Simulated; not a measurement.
## (Al,Ga)(P,As): Al9Ga7As7P9

A 32-atom cell of (Al,Ga)(P,As) started in the zinc blende structure, site fractions Al 0.562, Ga 0.438, P 0.562, As 0.438, short-range order -0.06 among the nearest mixed sites (0 is random, a negative value favours unlike neighbours), space group P1 at the end.

The mixing enthalpy is taken against the end members in the zinc blende type, relaxed in the same cell and mesh.

Method: PBE (plane waves to 420 eV, PAW). Scalar-relativistic, without spin–orbit coupling; PBE gaps are too small against experiment. Its k-point mesh 3×3×3, Fermi–Dirac width 0.01 eV.

volume per atom: 22.00 Å³
Al–P bonds (within 1.22 times the sum of covalent radii): 2.394 Å on average, from 2.380 to 2.412 (18)
Al–As bonds (within 1.22 times the sum of covalent radii): 2.462 Å on average, from 2.451 to 2.476 (18)
Ga–P bonds (within 1.22 times the sum of covalent radii): 2.400 Å on average, from 2.384 to 2.420 (18)
As–Ga bonds (within 1.22 times the sum of covalent radii): 2.473 Å on average, from 2.458 to 2.491 (10)
mixing enthalpy per site of the first mixed sublattice: 21 meV
departure of the mean lattice parameter from Vegard's line: under 0.15 %, inside the noise of the relaxations
PBE gap over the mesh and listed points off it: 1.44 eV

```
CELL_PARAMETERS angstrom
     -5.60419     5.60466     5.60368
      5.60437    -5.60289     5.60209
      5.60581     5.60451    -5.60191
ATOMIC_POSITIONS crystal
  Al 0.00061 0.24936 0.75643
  Al 0.99959 0.50592 0.50605
  Al 0.99296 0.74965 0.24885
  Al 0.24307 0.99389 0.75196
  Ga 0.99319 0.99874 0.99277
  Ga 0.25618 0.25793 0.50778
  Al 0.25818 0.50965 0.25149
  Ga 0.49956 0.74878 0.74836
  Ga 0.24903 0.74375 0.99359
  Al 0.50714 0.99891 0.50677
  Al 0.50806 0.25671 0.25616
  Al 0.74289 0.49280 0.74353
  Ga 0.49994 0.50564 0.99892
  Ga 0.74922 0.75109 0.50028
  Ga 0.75138 0.99447 0.24362
  Al 0.74943 0.24375 0.99381
  P  0.25066 0.49945 0.99902
  P  0.25072 0.74891 0.74950
  As 0.25089 0.99922 0.50274
  As 0.49976 0.25006 0.99873
  As 0.25142 0.25321 0.24968
  P  0.50263 0.50387 0.75208
  P  0.50317 0.75095 0.50246
  P  0.74699 0.99655 0.99531
  As 0.50161 0.99868 0.25066
  P  0.75142 0.24936 0.75006
  P  0.75120 0.50400 0.50317
  As 0.99540 0.74639 0.99552
  P  0.74737 0.74887 0.24961
  P  0.99686 0.99860 0.74798
  As 0.99925 0.25129 0.50315
  As 0.00022 0.49955 0.24995
```
